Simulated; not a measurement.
Checking a run of the unnamed code on a sheet of TiSe₂ (3 atoms in the cell). The aim is a self-consistent single point with DFT, PBE, plane waves, PAW files.

Cell that was meant: a = 3.6355 Å, b = 3.6355 Å, c = 16.9400 Å, α = 90.00°, β = 90.00°, γ = 120.00°.

Part of the input:

Unnamed-code input:
```yaml
    - { symbol: Ti, position: [0.00000000, 0.00000000, 0.50000000] }
    - { symbol: Se, position: [0.33333300, 0.66666700, 0.58677700] }
    - { symbol: Se, position: [0.66666700, 0.33333300, 0.41322300] }
basis:
  ecutwfc: 145.0
kpoints:
  mp_grid:
    grid: [7, 7, 1]
```

Output (repeated stretches shortened):

```
   [... lines left out ...]
Bands: 27, of which v1, the nominal top of the filled ones, is band 22 counted from 1 (21 counted from 0)
Symmetry: 12 space group operations
Space group: P-3m1 (ITA 164), of the structure as read, at distance tolerance 5.8e-5 Å
k-points: 8 of 49
Initial density: superposition of atomic densities (neutral atoms: chi_scale 0, normalization atom)
Initial wavefunctions: pseudopotential atomic-orbital guess
Eigensolver: davidson
Functional: x = pbe(κ = 0.804, μ = 0.2195149727645171), c = pbe(β = 0.06672455060314922)
SCF iter   1: F=—  HF=-13399.682946 eV  |F-HF|=—  |Δ(HF+E_count)|=         —  Δρ=9.87e-2  dr2=1.75e1  ethr=3.10e-3  ⟨swp⟩=6.0  Hψ=894  notcnv=0
all-band conjugate gradients solve this SCF's bands
preconditioner: auto → Resta (q_TF=auto, 2.131 Å⁻¹)
   [... lines left out ...]
SCF iter   7: F=—  HF=-13382.694624 eV  |F-HF|=—  |Δ(HF+E_count)|=   1.04e-4  Δρ=7.86e-5  dr2=7.07e-6  ethr=7.29e-7  ⟨swp⟩=3.1  Hψ=432  notcnv=0  defer=5
SCF iter   8: F=—  HF=-13382.694642 eV  |F-HF|=—  |Δ(HF+E_count)|=   1.86e-5  Δρ=2.89e-5  dr2=2.95e-6  ethr=1.61e-8  ⟨swp⟩=2.1  Hψ=384  notcnv=0  defer=5
SCF iter   9: F=-13382.694642 eV  HF=-13382.694642 eV  |F-HF|=4.38e-9  |Δ(HF+E_count)|=   4.09e-8  Δρ=2.30e-6  dr2=1.31e-8  ethr=2.27e-10  ⟨swp⟩=8.9  Hψ=1030  notcnv=0
SCF 1 converged in 9 iterations: F = -13382.694642 eV  dr2 = 1.31e-8
Free energy (F): -13382.694642 eV
Internal energy: -13382.693581 eV  (E = F + TS)
E sigma→0 (E₀):  -13382.694112 eV
Entropy (-TS):   -0.001061 eV (-0.354 meV/atom)
Fermi energy:    -0.911909 eV
--- Forces (eV/Å), atoms counted from 1 ---
  atom   1  Ti    -0.00000000     0.00000000     0.00000000
  atom   2  Se     0.00000000     0.00000000     0.10152138
  atom   3  Se    -0.00000000     0.00000000    -0.10152138
--- Stress (GPa, compression-positive) ---
        0.222284      -0.000000       0.000000
       -0.000000       0.222284      -0.000000
        0.000000      -0.000000       0.714679
  P = ⅓ Tr σ = 0.3864 GPa (3.864 kbar)
  The stress holds the Pulay correction. Without it, at fixed plane waves, as pw.x and ABINIT print it: P = -150.8558 GPa
```

Task: Is anything amiss in this input, and did it matter?

Result: The run is not sound. The fault is a basis or grid far too coarse for these potentials. Far below the cutoff that the potentials were made for, the basis cannot represent the orbitals near the nuclei, and energies, forces and above all the stress go wrong. To fix it, restore the cutoff that the potentials need and check convergence. The run converged in 9 iterations without an error; against the sound input the free energy goes up by 19.5 eV/atom and the largest force goes from 0.417 to 0.102 eV/Å.

The sound input it was made from differs as follows (other fixes are possible):
```diff
-basis:
-  ecutwfc: 145.0
```

With that input, the run converged in 8 iterations: free energy E − TS (on the zero of these files) -13441.1520 eV; Fermi level (on the code's own zero) -0.40 eV; pressure averaged over the cell with its vacuum -0.12 GPa; largest force (vector length) 0.417 eV/Å (DFT, PBE, plane waves, PAW files).

On the sound input: the starting cell was generated: these elements placed on a structure prototype, without a prior relaxation; it need not be a known phase or ordering of this composition. Its lattice was rescaled in the plane by a random factor within 2.5 % of one. Spin polarisation is off, so a magnetic state, if there is one, cannot be reached.
